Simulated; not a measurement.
Start of a relaxation of NiGe (0 0 1) on silicon (0 0 1), B on 2 of 4 substrate sites at each interface (film strained to the substrate, started from cuts of the bulks and a machine-learned relaxation; slabs Si44B4 and Ni24Ge24, which can lie off the formulas), prepared with a machine-learned potential:

```
CELL_PARAMETERS angstrom
      5.47000     0.00000     0.11085
      5.47000    10.94000    -0.04365
      1.54295    -0.43813    27.17367
ATOMIC_POSITIONS crystal
  Si 0.06773 0.99267 0.05646
  Si 0.29053 0.23265 0.05942
  Si 0.58009 0.48933 0.05713
  Si 0.83432 0.72051 0.05982
  B  0.20493 0.10987 0.02522
  Si 0.25065 0.43628 0.01844
  B  0.83010 0.56260 0.03063
  Si 0.98884 0.84775 0.00766
  Si 0.51716 0.99171 0.15936
  Si 0.75571 0.24166 0.16133
  Si 0.01663 0.49167 0.16126
  Si 0.26927 0.74588 0.16123
  Si 0.66117 0.11469 0.10871
  Si 0.90192 0.36158 0.11165
  Si 0.18356 0.61290 0.11198
  Si 0.42286 0.86102 0.10820
  Si 0.96502 0.00131 0.26199
  Si 0.21245 0.25051 0.26219
  Si 0.46439 0.50137 0.26237
  Si 0.71644 0.75139 0.26220
  Si 0.11492 0.12084 0.21083
  Si 0.36202 0.37136 0.21220
  Si 0.61736 0.62214 0.21172
  Si 0.86588 0.87249 0.21112
  Si 0.41588 0.00869 0.36315
  Si 0.66437 0.26008 0.36316
  Si 0.91454 0.50910 0.36393
  Si 0.16547 0.75879 0.36342
  Si 0.56502 0.12993 0.31260
  Si 0.81469 0.38025 0.31290
  Si 0.06517 0.62982 0.31304
  Si 0.31570 0.87980 0.31266
  Si 0.86211 0.01934 0.46238
  Si 0.12282 0.26578 0.46444
  Si 0.35954 0.51903 0.46616
  Si 0.61538 0.76528 0.46490
  Si 0.01567 0.13945 0.41313
  Si 0.26830 0.38826 0.41446
  Si 0.51285 0.63766 0.41452
  Si 0.76672 0.88626 0.41364
  B  0.33518 0.02013 0.54448
  Si 0.61160 0.26119 0.56575
  B  0.80840 0.52728 0.54442
  Si 0.96465 0.81946 0.56653
  Si 0.46608 0.13798 0.51568
  Si 0.72737 0.39998 0.51466
  Si 0.95375 0.64249 0.51893
  Si 0.21575 0.90462 0.51282
  Ni 0.68718 0.11394 0.72192
  Ni 0.35636 0.44453 0.72884
  Ni 0.03644 0.78384 0.72606
  Ni 0.50602 0.28346 0.64722
  Ni 0.22266 0.60549 0.65706
  Ni 0.90562 0.94069 0.64298
  Ni 0.00974 0.28119 0.62826
  Ni 0.85970 0.61685 0.60170
  Ni 0.52051 0.92731 0.60162
  Ni 0.18082 0.11606 0.74591
  Ni 0.85686 0.44563 0.75099
  Ni 0.52534 0.78601 0.74768
  Ge 0.02540 0.09231 0.60091
  Ge 0.64575 0.47744 0.60801
  Ge 0.35355 0.75445 0.61713
  Ge 0.29684 0.28049 0.76912
  Ge 0.96972 0.61712 0.76976
  Ge 0.63674 0.95404 0.76591
  Ge 0.80828 0.27933 0.70716
  Ge 0.50074 0.61054 0.71522
  Ge 0.15983 0.94823 0.70664
  Ge 0.42553 0.10381 0.65877
  Ge 0.06936 0.45090 0.66524
  Ge 0.76218 0.77431 0.66522
  Ni 0.61131 0.12680 0.92233
  Ni 0.29201 0.45887 0.93418
  Ni 0.94859 0.79836 0.92609
  Ni 0.44721 0.29354 0.85320
  Ni 0.12186 0.62190 0.85394
  Ni 0.77784 0.95533 0.84860
  Ni 0.95470 0.29368 0.83055
  Ni 0.63643 0.61853 0.83116
  Ni 0.29286 0.95607 0.82325
  Ni 0.04949 0.12597 0.95899
  Ni 0.76815 0.47523 0.96851
  Ni 0.36179 0.82413 0.95528
  Ge 0.83488 0.12621 0.80755
  Ge 0.51462 0.45391 0.81135
  Ge 0.18812 0.78388 0.80946
  Ge 0.20799 0.27871 0.96580
  Ge 0.77862 0.66995 0.96888
  Ge 0.52607 0.98420 0.97754
  Ge 0.74009 0.29698 0.91582
  Ge 0.40015 0.62501 0.91591
  Ge 0.06359 0.97155 0.90528
  Ge 0.30575 0.12389 0.86852
  Ge 0.98530 0.46012 0.87681
  Ge 0.64324 0.79441 0.87005
```

The numbers are results of PBE (plane waves to 420 eV, PAW), not measurements. No spin–orbit coupling; the runs are not spin-polarised. Its k-point mesh 5×3×1, Fermi–Dirac width 0.05 eV.

Held fixed: cell quantities a, b, gamma; free forces relaxed under 0.04 eV/Å.

Problem. What does it relax into, and how much energy is released?

Solution. The energy falls by 2.536 eV, and the end has space group P1.

```
CELL_PARAMETERS angstrom
      5.46599     0.00178     0.23702
      5.46597    10.94179     0.08309
      2.16675    -0.43555    27.25732
ATOMIC_POSITIONS crystal
  Si 0.09458 0.99408 0.05754
  Si 0.33518 0.22507 0.06081
  Si 0.64540 0.48645 0.06093
  Si 0.87482 0.71747 0.06156
  B  0.23910 0.10832 0.02305
  Si 0.33689 0.41958 0.02311
  B  0.92397 0.54953 0.02930
  Si 0.02873 0.84436 0.01044
  Si 0.53743 0.98470 0.15885
  Si 0.77956 0.23487 0.16348
  Si 0.04812 0.48441 0.16044
  Si 0.29153 0.74080 0.16184
  Si 0.68985 0.11130 0.11066
  Si 0.94345 0.35267 0.11391
  Si 0.21984 0.60705 0.11202
  Si 0.44507 0.85715 0.10699
  Si 0.96881 0.99445 0.26221
  Si 0.21762 0.24192 0.26234
  Si 0.47112 0.49492 0.26164
  Si 0.72064 0.74419 0.26169
  Si 0.13172 0.11218 0.21113
  Si 0.37466 0.36519 0.21321
  Si 0.63593 0.61543 0.21077
  Si 0.87604 0.86703 0.21119
  Si 0.40583 0.00085 0.36261
  Si 0.64486 0.25423 0.36389
  Si 0.90112 0.49943 0.36287
  Si 0.14786 0.75145 0.36161
  Si 0.56068 0.12370 0.31285
  Si 0.80857 0.37198 0.31235
  Si 0.05947 0.62198 0.31205
  Si 0.31089 0.87266 0.31221
  Si 0.84159 0.00947 0.46145
  Si 0.08428 0.25658 0.46554
  Si 0.31467 0.51656 0.46542
  Si 0.57230 0.75612 0.46106
  Si 0.99694 0.13187 0.41214
  Si 0.23447 0.38172 0.41560
  Si 0.48437 0.62838 0.41146
  Si 0.74484 0.87812 0.41338
  B  0.36725 0.98840 0.54718
  Si 0.48412 0.27078 0.56439
  B  0.76384 0.51536 0.54736
  Si 0.77981 0.84195 0.55727
  Si 0.43575 0.12562 0.51412
  Si 0.66581 0.39479 0.51385
  Si 0.88737 0.63709 0.51611
  Si 0.19329 0.89842 0.51293
  Ni 0.70299 0.12850 0.72426
  Ni 0.38128 0.45618 0.72410
  Ni 0.04995 0.78437 0.72554
  Ni 0.61305 0.26920 0.64205
  Ni 0.25421 0.61484 0.64626
  Ni 0.89892 0.95996 0.64950
  Ni 0.11656 0.28702 0.62416
  Ni 0.74308 0.64107 0.60186
  Ni 0.44324 0.92972 0.62255
  Ni 0.19919 0.12415 0.75058
  Ni 0.86027 0.46089 0.74819
  Ni 0.53175 0.78862 0.74898
  Ge 0.02923 0.10756 0.60114
  Ge 0.67515 0.44830 0.61404
  Ge 0.25391 0.78898 0.60142
  Ge 0.31031 0.29725 0.76911
  Ge 0.98746 0.62323 0.77110
  Ge 0.66115 0.95766 0.76616
  Ge 0.86425 0.28621 0.70704
  Ge 0.52775 0.62222 0.70434
  Ge 0.18810 0.95494 0.70687
  Ge 0.42940 0.11373 0.66414
  Ge 0.10121 0.46224 0.66173
  Ge 0.78617 0.77539 0.66429
  Ni 0.60981 0.13369 0.91992
  Ni 0.21754 0.47771 0.94203
  Ni 0.91436 0.80792 0.93083
  Ni 0.44127 0.30557 0.85390
  Ni 0.11337 0.62981 0.85829
  Ni 0.78706 0.96322 0.84974
  Ni 0.95805 0.30032 0.83021
  Ni 0.62948 0.62758 0.83155
  Ni 0.29771 0.96276 0.82397
  Ni 0.07601 0.13014 0.95482
  Ni 0.70230 0.46025 0.97264
  Ni 0.38607 0.81537 0.95102
  Ge 0.82984 0.13396 0.80876
  Ge 0.50498 0.46492 0.80913
  Ge 0.17963 0.78929 0.80949
  Ge 0.19583 0.28672 0.96707
  Ge 0.78825 0.65756 0.96866
  Ge 0.56002 0.98292 0.97429
  Ge 0.71336 0.30445 0.91755
  Ge 0.39126 0.63035 0.91908
  Ge 0.06702 0.97159 0.90828
  Ge 0.30185 0.13107 0.86843
  Ge 0.96224 0.46656 0.87674
  Ge 0.63683 0.80338 0.86869
```
